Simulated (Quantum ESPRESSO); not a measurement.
## Quantum ESPRESSO run on Cs (Im-3m, 1 atom in the cell): self-consistent single point

Method of the run: PBE, PSlibrary PAW (PBE) pseudopotentials (plane waves; Quantum ESPRESSO).

This input was run:

```fortran
&control
  calculation = 'scf',
  outdir = './tmp/',
  pseudo_dir = './',
  tprnfor = .true.,
  tstress = .true.,
/
&system
  ibrav = 3,
  celldm(1) = 11.705643917,
  nat = 1,
  ntyp = 1,
  ecutwfc = 40,
  ecutrho = 280,
  occupations = 'smearing',
  smearing = 'cold',
  degauss = 0.0073499,
/
&electrons
  conv_thr = 1e-8,
/
ATOMIC_SPECIES
Cs   132.9055  Cs.pbe-spn-kjpaw_psl.1.0.0.UPF
ATOMIC_POSITIONS angstrom
Cs    0.000000000    0.000000000    0.000000000
K_POINTS automatic
8 8 8  0 0 0
```

The program printed (abridged):

```
     file Cs.pbe-spn-kjpaw_psl.1.0.0.UPF: wavefunction(s)  5S 6S renormalized
     G-vector sticks info
     --------------------
     sticks:   dense  smooth     PW     G-vecs:    dense   smooth      PW
     Sum        2143    1243    363                63251    27475    4321

     bravais-lattice index     =            3
     lattice parameter (alat)  =      11.7056  a.u.
     unit-cell volume          =     801.9660 (a.u.)^3
     number of atoms/cell      =            1
     number of atomic types    =            1
     number of electrons       =         9.00
     number of Kohn-Sham states=            9
     kinetic-energy cutoff     =      40.0000  Ry
     charge density cutoff     =     280.0000  Ry
     scf convergence threshold =      1.0E-08
     mixing beta               =       0.7000
     number of iterations used =            8  plain     mixing
     Exchange-correlation= SLA  PW   PBX  PBC
                           (   1   4   3   4   0   0   0)

     crystal axes: (cart. coord. in units of alat)
               a(1) = (   0.500000   0.500000   0.500000 )
               a(2) = (  -0.500000   0.500000   0.500000 )
               a(3) = (  -0.500000  -0.500000   0.500000 )

     reciprocal axes: (cart. coord. in units 2 pi/alat)
               b(1) = (  1.000000  0.000000  1.000000 )
               b(2) = ( -1.000000  1.000000  0.000000 )
               b(3) = (  0.000000 -1.000000  1.000000 )

     ./Cs.pbe-spn-kjpaw_psl.1.0.0.UPF
     Pseudo is Projector augmented-wave + core cor, Zval =  9.0
     Shape of augmentation charge: PSQ
     Using radial grid of 1251 points,  9 beta functions with:
     Q(r) pseudized with 0 coefficients

     atomic species   valence    mass     pseudopotential
     Cs                9.00   132.90550     Cs( 1.00)

     48 Sym. Ops., with inversion, found

   Cartesian axes

     site n.     atom                  positions (alat units)
         1        Cs     tau(   1) = (   0.0000000   0.0000000   0.0000000  )

     number of k points=    29  Marzari-Vanderbilt smearing, width (Ry)=  0.0073
                       cart. coord. in units 2pi/alat
        k(    1) = (   0.0000000   0.0000000   0.0000000), wk =   0.0039062
        k(    2) = (   0.0000000  -0.1250000   0.1250000), wk =   0.0468750
        k(    3) = (   0.0000000  -0.2500000   0.2500000), wk =   0.0468750
   [... 26 lines left out ...]

     Dense  grid:    63251 G-vectors     FFT dimensions: (  54,  54,  54)

     Smooth grid:    27475 G-vectors     FFT dimensions: (  45,  45,  45)

     Initial potential from superposition of free atoms

     starting charge       8.9604, renormalised to       9.0000

     Self-consistent Calculation

     iteration #  1     ecut=    40.00 Ry     beta= 0.70
     Davidson diagonalization with overlap
     ethr =  1.00E-02,  avg # of iterations = 10.0

     Threshold (ethr) on eigenvalues was too large:
     Diagonalizing with lowered threshold

     Davidson diagonalization with overlap
     c_bands:  1 eigenvalues not converged
     c_bands:  1 eigenvalues not converged
     c_bands:  2 eigenvalues not converged
     c_bands:  1 eigenvalues not converged
     c_bands:  1 eigenvalues not converged
     c_bands:  2 eigenvalues not converged
   [... 2 lines left out ...]
     c_bands:  2 eigenvalues not converged
     c_bands:  1 eigenvalues not converged
     c_bands:  2 eigenvalues not converged
     c_bands:  1 eigenvalues not converged
     c_bands:  5 eigenvalues not converged
     ethr =  1.43E-05,  avg # of iterations = 17.3

     total energy              =    -415.75934754 Ry
     estimated scf accuracy    <       0.00139416 Ry

     iteration #  2     ecut=    40.00 Ry     beta= 0.70
     Davidson diagonalization with overlap
     ethr =  1.55E-05,  avg # of iterations =  4.1

     total energy              =    -415.75964861 Ry
     estimated scf accuracy    <       0.00006370 Ry

     iteration #  3     ecut=    40.00 Ry     beta= 0.70
     Davidson diagonalization with overlap
     c_bands:  1 eigenvalues not converged
     c_bands:  1 eigenvalues not converged
     ethr =  7.08E-07,  avg # of iterations =  9.7

     total energy              =    -415.75966376 Ry
     estimated scf accuracy    <       0.00000710 Ry

     iteration #  4     ecut=    40.00 Ry     beta= 0.70
     Davidson diagonalization with overlap
     ethr =  7.89E-08,  avg # of iterations =  3.3

     total energy              =    -415.75966573 Ry
     estimated scf accuracy    <       0.00000014 Ry

     iteration #  5     ecut=    40.00 Ry     beta= 0.70
     Davidson diagonalization with overlap
     ethr =  1.54E-09,  avg # of iterations =  6.3

     total energy              =    -415.75966618 Ry
     estimated scf accuracy    <       0.00000002 Ry

     iteration #  6     ecut=    40.00 Ry     beta= 0.70
     Davidson diagonalization with overlap
     ethr =  2.71E-10,  avg # of iterations =  3.0

     End of self-consistent calculation

          k = 0.0000 0.0000 0.0000 (  3463 PWs)   bands (ev):

   -21.7800  -8.5260  -8.5260  -8.5260   0.4564   4.5735   4.5735   4.5737
     5.4098

          k = 0.0000-0.1250 0.1250 (  3447 PWs)   bands (ev):

   -21.7791  -8.5444  -8.5320  -8.5260   0.6221   4.3894   4.4004   4.7375
     5.2054

   [... 27 blocks of this kind left out ...]

     the Fermi energy is     2.1227 ev

!    total energy              =    -415.75966619 Ry
     estimated scf accuracy    <          8.1E-09 Ry
     smearing contrib. (-TS)   =      -0.00029000 Ry
     internal energy E=F+TS    =    -415.75937619 Ry

     The total energy is F=E-TS. E is the sum of the following terms:
     one-electron contribution =     -16.85029864 Ry
     hartree contribution      =      10.22359588 Ry
     xc contribution           =     -21.04358256 Ry
     ewald contribution        =     -25.18254540 Ry
     one-center paw contrib.   =    -362.90654547 Ry

     convergence has been achieved in   6 iterations

     Forces acting on atoms (cartesian axes, Ry/au):

     atom    1 type  1   force =     0.00000000    0.00000000    0.00000000

     Total force =     0.000000     Total SCF correction =     0.000000

          total   stress  (Ry/bohr**3)                   (kbar)     P=       -0.32
  -0.00000214  -0.00000000   0.00000000           -0.32       -0.00        0.00
  -0.00000000  -0.00000214  -0.00000000           -0.00       -0.32       -0.00
   0.00000000  -0.00000000  -0.00000214            0.00       -0.00       -0.32

   JOB DONE.
```

The run converged in 6 iterations.

The starting cell comes from a database of computed structures (which also holds hypothetical and non-ambient phases and stackings), without a prior relaxation at this level. Its lattice was rescaled by a random factor within 2.5 % of one.

Cost on one core of a shared machine: roughly 30 s.
